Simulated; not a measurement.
Take Nb in the bcc (W type) structure (space group Im-3m, No. 229; a = 3.311 Å; relaxed with 0.1 eV smearing) as the base. Axes: x, y, z lie along the cube axes.

All numbers come from an electronic-structure code, PBE, PAW, cutoff 420 eV, no spin-orbit coupling.

Now apply this change: biaxial strain −0.50 %, plane normal [001], relaxed out of plane (Cartesian); in-plane vectors clamped, the third vector and the atoms free.

**Question.** Predict the new out-of-plane strain.

**Answer.** The out-of-plane strain is +0.54 %.

**Question.** What does the calculation give for the in-plane stress after the change?

**Answer.** The mean in-plane stress (compression positive) amounts to +1.2 GPa.

**Question.** What happens to the energy relative to the base?

**Answer.** The energy grows by 0.7 meV/atom.

No phonon test of stability was made. All final runs are without spin polarisation.
